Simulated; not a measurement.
# A computed series for MgTe: pressure series

The parent structure is MgTe in the wurtzite structure (space group P6_3mc, No. 186).

```xyz
4
Lattice="4.6089 0.0000 0.0000 -2.3044 3.9914 0.0000 0.0000 0.0000 7.5001" Properties=species:S:1:pos:R:3 pbc="T T T"
Mg     0.0000     2.6609     7.4984
Mg     2.3044     1.3305     3.7484
Te     0.0000     2.6609     2.8217
Te     2.3044     1.3305     6.5717
```

Cell and atoms are relaxed at each pressure.

Computed with Kohn–Sham DFT with the PBE functional, run with PAW and 420 eV plane waves, no SOC.

Notes on the quantities. enthalpy: H = E + PV relative to the base's energy; band gap: an upper bound: an edge found on the path is not a true extremum; the base alone.

```csv
change,enthalpy,density,shortest interatomic distance,band gap
base,–,3.66 g/cm³,2.818 Å,2.37 eV
pressure 4.5 GPa,+0.92 eV/atom,4.07 g/cm³,2.719 Å,2.86 eV
pressure 9 GPa,+1.75 eV/atom,4.39 g/cm³,2.651 Å,3.08 eV
pressure 15 GPa,+2.79 eV/atom,4.74 g/cm³,2.583 Å,2.81 eV
pressure 22.5 GPa,+3.85 eV/atom,5.37 g/cm³,2.560 Å,0.76 eV
pressure 30 GPa,+4.92 eV/atom,5.70 g/cm³,2.512 Å,0.75 eV
```

From pressure 22.5 GPa on, the axis ratios lie over 15 % from the base's, so the cell there is far from its starting form. With Te present, leaving out spin-orbit coupling can change the band edges. Load acts through the strain it causes; cell and atoms are relaxed under it. No phonon test of stability was made. Tetrahedral semiconductors of this kind turn to denser phases somewhere between about 1 and 50 GPa; those were not computed, so compressed cells here can lie past the real transition. Along this pressure series the structure jumps between pressure 15 GPa and pressure 22.5 GPa; cells beyond that are another form of it.
